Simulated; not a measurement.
**As, alloy series**

Base system: As in the A7 type structure (space group R-3m, No. 166; a = 3.7611 Å, c = 10.7335 Å (hexagonal axes); layered).

The other end (x = 1) is Sb (space group R-3m, No. 166; layered): 30.67 Å³/atom, gap zero.

Sb replaces a fraction x of As; each row is one arrangement (x, atoms in the cell, starting space group or random), fully relaxed.

The values are results of r2SCAN+rVV10 (PAW, no spin-orbit coupling), not measurements.

```tsv
Sb fraction x	volume per atom (Å³/atom)
0	21.915
0.375 (Pm, 8 atoms)	24.975
0.5 (Pm, 8 atoms)	26.507
0.625 (Pm, 8 atoms)	?
1	30.672
```

Fit V(x) = (1 − x) V(0) + x V(1) − b x(1 − x) with the ends held (b = 0 is Vegard's rule) to the rows shown and predict the withheld row.

Least squares on the printed values gives b = -0.01 Å³/atom, against 27.388 Å³/atom from the straight line alone (largest residual 0.226 Å³/atom); this predicts 27.390 Å³/atom, and the run gives 27.772 Å³/atom, 0.382 higher.

These are small ordered cells, not random alloys; other orderings at the same x differ. With Sb present, leaving out spin-orbit coupling can change the band edges. No phonon test of stability was made. The final runs are not spin-polarised. A zero or small gap of Sb3As5, SbAs and Sb5As3 can be the functional's error rather than a property of the material.
